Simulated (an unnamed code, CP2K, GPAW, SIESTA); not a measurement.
## Code comparison for WS₂ (R3m, 3 atoms in the cell)

Band-structure calculation.

```
CELL_PARAMETERS angstrom
      1.59244     0.91939     6.48980
     -1.59244     0.91939     6.48980
      0.00000    -1.83879     6.48980
ATOMIC_POSITIONS crystal
  W  0.00067 0.00067 0.00067
  S  0.41411 0.41411 0.41411
  S  0.25392 0.25392 0.25392
```

Shared settings, as the unnamed code writes them: kpoints.mp_grid.grid = 8 8 8; scf.occupations.method = fixed. Potentials and cutoffs stand in the table.

```json
[
 {"code": "GPAW", "model": "PBEsol, GPAW PAW datasets PBEsol (made by gpaw-setup)", "gap along the path (eV)": "1.21", "smallest direct gap (eV)": "1.79", "cutoff": "550 eV"},
 {"code": "SIESTA", "model": "GGA PBEsol, numerical atomic orbitals DZP, PseudoDojo PBEsol standard norm-conserving potentials (rewritten from UPF to PSML)", "gap along the path (eV)": "1.24", "smallest direct gap (eV)": "1.82", "cutoff": "grid 350 Ry"},
 {"code": "unnamed code", "model": "PBEsol, default PAW files made with PBE", "gap along the path (eV)": "1.82", "smallest direct gap (eV)": "1.82", "cutoff": "420 eV"},
 {"code": "CP2K", "model": "PBEsol, GPW, DZVP-MOLOPT-SR-GTH basis, GTH-PBE potentials (GTH_POTENTIALS)", "gap along the path (eV)": "1.25", "smallest direct gap (eV)": "1.84", "cutoff": "grid 500 Ry"}
]
```

On the unnamed code's run: spin-orbit coupling is off. Its band path covers only Γ–L–B1, while the other three programs also follow B–Z–Γ–X, Q–F–P1–Z and L–P. Its 1.82 eV along the path therefore misses the smaller indirect gap and can't be compared with the others' values. On the 8 × 8 × 8 mesh, the unnamed code and GPAW both give a gap of 1.35 eV.

On the longer path, GPAW, SIESTA and CP2K give gaps from 1.21 to 1.25 eV. The smallest direct gaps of all four programs, each along its own path, lie within 0.05 eV.

SIESTA and CP2K use small atom-centred bases, whose incompleteness enters pressures, forces and empty levels differently from a plane-wave cutoff.

The starting cell comes from a database of computed structures (which also holds hypothetical and non-ambient phases and stackings), without a prior relaxation at this level.

Left out of this page: FLEUR (not drawn, or without a comparable value).

Keys are those of the unnamed code.
